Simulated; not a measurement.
Functionals compared on OH on the 1x1 (10-10) surface of wurtzite ZnO (cut with top plane O + Zn), one in a 2x1 cell, started at the site 'hollow O', in the program (plane waves, PAW). The structure was relaxed with PBE; the other rows are single points on it, each with its references at the same level. Cutoff 420 eV (500 eV for r2SCAN). The points keep PBE's geometry, so the relaxation of a polaron and the settling of charge on one site are left out.

Model: 34-atom slab, 9.4 Å thick at the start under the adsorbate (thin: gaps and levels are the slab's own), 3x4x1 mesh, Fermi-Dirac 0.01 eV, dipole correction, 16 atoms held, the rest relaxed; no symmetry held; spin-polarised, ending with about 0.7 μB a cell, a value that depends on the mesh; orders that need a larger cell were not tried, no spin-orbit, no U, no dispersion correction. The slab shows no gap on its mesh. At the end it is bonded to 2 Zn. In PBE it is, or lies within 0.03 eV of, the lowest of the starts that converged. These notes are the PBE run's. r2SCAN: The program's check for a lower electronic state was not made. Adsorption energies are against H2O(g) − ½ H2(g). A negative adsorption energy means that the adsorbate is more stable on the surface than in its reference.

```json
[
 {"functional": "PBE", "adsorption energy (eV)": "1.38", "work function of the top face (eV)": "5.97", "rough cost of the single point": "–"},
 {"functional": "RPBE", "adsorption energy (eV)": "1.45", "work function of the top face (eV)": "5.84", "rough cost of the single point": "around 5 core-minutes (rough)"},
 {"functional": "r2SCAN", "adsorption energy (eV)": "1.35", "work function of the top face (eV)": "6.15", "rough cost of the single point": "around 14 core-minutes (rough)"}
]
```

The program is a quantum-chemistry and plane-wave code.
